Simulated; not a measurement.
Ni on the Ga site + N vacancy (Ni_Ga+V_N) in wurtzite GaN (the name describes the start): one set of geometries, relaxed with PBE, evaluated (PAW, plane waves to 420 eV, 500 eV under r2SCAN) with PBE, r2SCAN.

Details: 96-site cell; 2×2×2 shifted k-points; start: the Ga site; N 1.98 Å away, along c; charged states image-corrected; no Hubbard U; energies good to tenths of an eV; relaxed from one start, so a lower configuration may exist; flagged in the runs: a host whose relaxation on this sampling wasn't shown to rest.

```
quantity                                                                                           PBE  r2SCAN
------------------------------------------------------------------------------------------------  ----  ------
host gap (eV)                                                                                     1.71       ?
ε(+1/0) above the VBM (eV)                                                                        0.57       ?
ε(0/−1) above the VBM (eV)                                                                        1.43       ?
largest moment on one atom at charge +1 (μB)                                                      1.39       ?
neutral formation energy against alpha gallium, N2 molecule in a box, fcc Ni, ferromagnetic (eV)  4.62       ?
largest moment on one atom at charge 0 (μB)                                                       1.22       ?
largest moment on one atom at charge −1 (μB)                                                      0.76       ?
```

### Question
Given the lower rungs, what does r2SCAN give?

### Answer

- host gap (eV), r2SCAN: 2.12
- ε(+1/0) above the VBM (eV), r2SCAN: 0.68
- ε(0/−1) above the VBM (eV), r2SCAN: 1.95
- largest moment on one atom at charge +1 (μB), r2SCAN: 1.54
- neutral formation energy against alpha gallium, N2 molecule in a box, fcc Ni, ferromagnetic (eV), r2SCAN: 5.09
- largest moment on one atom at charge 0 (μB), r2SCAN: 1.39
- largest moment on one atom at charge −1 (μB), r2SCAN: 0.95

The program is an electronic-structure code.
